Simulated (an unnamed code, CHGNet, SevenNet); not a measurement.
## SrO₂ (I4/mmm, No. 139; cell taken from a computed entry): properties by level of theory

| level (code) | lattice parameter a (Å) | lattice parameter c (Å) |
|---|---|---|
| CHGNet-r²SCAN | … | … |
| SevenNet-0 | 3.580 | 6.793 |
| SevenNet-l3i5 | 3.579 | … |
| PBE-D3(BJ) (unnamed code) | … | 6.706 |

Problem. Some entries are withheld; supply them.

Solution. 
- CHGNet-r²SCAN, lattice parameter a (Å): 3.557
- CHGNet-r²SCAN, lattice parameter c (Å): 6.624
- SevenNet-l3i5, lattice parameter c (Å): 6.754
- PBE-D3(BJ) (unnamed code), lattice parameter a (Å): 3.540

Caveats: the relaxation could not lower the start's symmetry, so the cell can be a saddle point above a distorted one (CHGNet-r²SCAN, SevenNet-0, SevenNet-l3i5, PBE-D3(BJ)). The unnamed code's density-functional and Hartree–Fock values are scalar-relativistic unless marked +SOC, with PAW data made under PBE.
